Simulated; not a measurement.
Defect: interstitial H in beta Ge3N4, charge state +1. The step: a direct jump of one H atom (a rearrangement that moves the defect's centre by under 1 Å); the atom moves 0.60 Å along (0.00, 0.00, -0.19) of the unit cell; the moving atom starts with neighbours N at 1.07, N at 1.75 Å and ends with N at 1.07, N at 1.75 Å. A PBE band (plane-wave PAW, one k-point at (0.250, 0.250, 0.250), 84 host sites, 42 SCF runs with any check of the saddle's order, static, no finite-size correction) gives a forward barrier of 0.16 eV. The saddle point's order was not checked, and it lies on a symmetry element of the cell, where a band can be held. The charge state is imposed; whether it is stable for some Fermi level was not computed. Sites that were not tried may lie lower.

Single points at the band's start and saddle point can refine it. Rough cost of one point, in units of the band's mean SCF on the same machine:

```
Level                                                     Cost of one point
--------------------------------------------------------  -----------------
PBE, a 2×2×2 k-point mesh shifted by half a step along c            about 4
r2SCAN at 500 eV, one k-point at (0.250, 0.250, 0.250)              about 2
```

Which of these move the barrier by more than 0.1 eV, and how far does each move it?

Not one does. PBE, a 2×2×2 k-point mesh shifted by half a step along c: 0.00 eV; r2SCAN at 500 eV, one k-point at (0.250, 0.250, 0.250): +0.05 eV. Each functional is compared with PBE at the same k-points.

The program is a code for electronic structure.
